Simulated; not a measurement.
**N on the 1x1 (110) surface of bcc Mo, one in a 1x1 cell, started at the site 'hollow Mo-Mo-Mo'**

Computed with PBE (plane waves to 420 eV, PAW).

Model: 5-atom slab, 6.5 Å thick at the start under the adsorbate (thin: gaps and levels are the slab's own), 12x12x1 mesh, Fermi-Dirac 0.1 eV, dipole correction, 2 atoms held, the rest relaxed; symmetry of the start imposed; no spin, no spin-orbit, no U, no dispersion correction. At the end it is bonded to 3 Mo. In PBE it is, or lies within 0.03 eV of, the lowest of the starts that converged.

```json
{
 "adsorption energy against ½ N2(g)": "-0.68 eV",
 "work_function_of_the_top_face": "6.36 eV",
 "change_of_the_work_function": "1.77 eV",
 "change_of_the_step_from_the_bottom_to_the_top_vacuum_level_against_the_clean_slab": "1.85 eV",
 "energy_released_by_relaxation": "1.96 eV",
 "height of the binding atom over the mean of the host atoms within 0.3 Å of the top one": "1.010 Å",
 "shortest distance from the binding atom to a Mo atom of the first, second and third layer from the top": "Mo at 1.94 Å, Mo at 3.37 Å, Mo at 5.82 Å",
 "largest_move_of_a_host_atom": "0.21 Å",
 "cost": "about 3 core-minutes (a rough figure)"
}
```

A negative adsorption energy means that the adsorbate is more stable on the surface than in its reference.
